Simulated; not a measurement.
**A computed series for ZnAu: response to strain**

Take ZnAu in the CsCl type structure (space group Pm-3m, No. 221; a = 3.187 Å; relaxed with 0.1 eV smearing) as the base. Axes: x, y, z lie along the cube axes.

Strains are applied to the cell and any free atomic positions relax; under biaxial strain the out-of-plane vector relaxes too.

Method: Kohn–Sham DFT with the PBE functional, run with PAW and 420 eV plane waves, scalar-relativistic without spin-orbit coupling.

Notes on the quantities. energy relative to the base: free energy F.

```json
[
 {"biaxial strain, plane normal [111], relaxed out of plane (%)": "-2.5", "energy relative to the base (meV/atom)": "11.5"},
 {"biaxial strain, plane normal [111], relaxed out of plane (%)": "-2.08", "energy relative to the base (meV/atom)": "7.9"},
 {"biaxial strain, plane normal [111], relaxed out of plane (%)": "-1.67", "energy relative to the base (meV/atom)": "5.1"},
 {"biaxial strain, plane normal [111], relaxed out of plane (%)": "-1.25", "energy relative to the base (meV/atom)": "?"},
 {"biaxial strain, plane normal [111], relaxed out of plane (%)": "-0.83", "energy relative to the base (meV/atom)": "1.3"},
 {"biaxial strain, plane normal [111], relaxed out of plane (%)": "-0.42", "energy relative to the base (meV/atom)": "0.3"},
 {"biaxial strain, plane normal [111], relaxed out of plane (%)": "0", "energy relative to the base (meV/atom)": "0.0"}
]
```

**Question.** Fit ΔE = Aε² + Bε³ (ε in %) to the rows shown and predict the withheld row.

**Answer.** Least squares on the printed values gives A = 1.81 and B = -0.012 meV/atom (largest residual 0.0 meV/atom); this predicts 2.8 meV/atom, and the run gives 2.9 meV/atom, in agreement.

Stability against distortions was not tested.
